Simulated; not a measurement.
System: rutile FeF2. Method: PBEsol (plane waves, PAW).

Run with plane-wave cutoff 520 eV, 12×12×16 k mesh (along the axes of the cell as run), Fermi–Dirac smearing 0.05 eV, spin-polarised with parallel moments, scalar-relativistic PAW data made under PBE.

Energies at three volumes about the minimum:

```json
[
 {"V (Å³/atom)": "11.493", "E − E_lowest (meV/atom)": "1.59"},
 {"V (Å³/atom)": "11.727", "E − E_lowest (meV/atom)": "0.00"},
 {"V (Å³/atom)": "11.962", "E − E_lowest (meV/atom)": "1.46"}
]
```

Task: Fit a parabola by hand: where is the minimum, and what is the bulk modulus?

Result: Slopes: (0.00 − 1.59)/(11.727 − 11.493) = -6.795 and (1.46 − 0.00)/(11.962 − 11.727) = 6.213 meV/Å³. Curvature E″ = 2 × (6.213 − (-6.795))/(11.962 − 11.493) = 55.471 meV/Å⁶. From the middle of the first interval, the slope vanishes at V0 = 11.6100 − (-6.795)/55.471 = 11.732 Å³/atom. B = V0 E″ = 11.732 × 55.471 meV/Å³ × 0.1602 GPa per meV/Å³ = 104 GPa. The full Birch–Murnaghan fit to all volumes gives V0 = 11.727 Å³/atom and B0 = 104 GPa.

Shape and atoms are relaxed at each volume.

Note: the magnetic order was assumed, not searched for or taken from measurement; the gap of the solid is closed in this run; the relaxation could not lower the start's symmetry, so the cell can be a saddle point above a distorted one; this level leaves the solid without a gap, although one is measured; the bulk modulus comes from volumes at which shape and atoms were relaxed.
